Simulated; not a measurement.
**SnTe under a change: isotropic strain +2.96 %**

Consider SnTe in the rock salt structure (space group Fm-3m, No. 225; a = 6.409 Å).

Perturbation: every lattice vector is stretched by 2.96 %, atoms relaxed at fixed cell.

The values are results of PBE/PAW, no spin-orbit coupling, earlier PAW set, not measurements. k-mesh 13×13×13 (Γ-centred); smearing 0.05 eV (Fermi–Dirac).

Volume per atom: 35.92 Å³ (base 32.91 Å³)
Space group: Fm-3m (No. 225) (base Fm-3m (No. 225))
Shortest interatomic distance: 3.299 Å (base 3.205 Å)
Energy relative to the base (free energy F): +30 meV/atom
Pressure: -2.92 GPa (base 0.01 GPa)
Band gap: 0.27 eV (base 0.05 eV)
Gap character: direct at L (base direct at L)
Mean gap deformation potential ΔEg/Δln V: +2.5 eV
Width of the top valence band: 2.93 eV (base 3.49 eV)
Electron mass: 0.13 mₑ along k, 0.11 mₑ across (at L)
Hole mass: 0.14 mₑ along k, 0.052 mₑ across (at L)
Valley order (the lowest conduction-band minima on the path, energy above the VBM, named in the base's zone): L along ⟨111⟩ 0.27 eV; a point along ⟨110⟩, about 0.6 Å⁻¹ from Γ 0.73 eV; a point along ⟨100⟩, about 0.3 Å⁻¹ from Γ 1.11 eV (base L along ⟨111⟩ 0.05 eV; a point along ⟨110⟩, about 0.6 Å⁻¹ from Γ 0.58 eV; a point along ⟨100⟩, about 0.3 Å⁻¹ from Γ 1.02 eV)

Spin-orbit coupling, left out here, inverts the band edges of SnTe at L. The real gap therefore first shrinks on expansion, so the gaps, their trend and the masses here hold only for the calculation without it. Masses are band curvatures over ±0.01 Å⁻¹ around the edge. Along k means along the line from Γ to the band edge. No phonon test of stability was made.
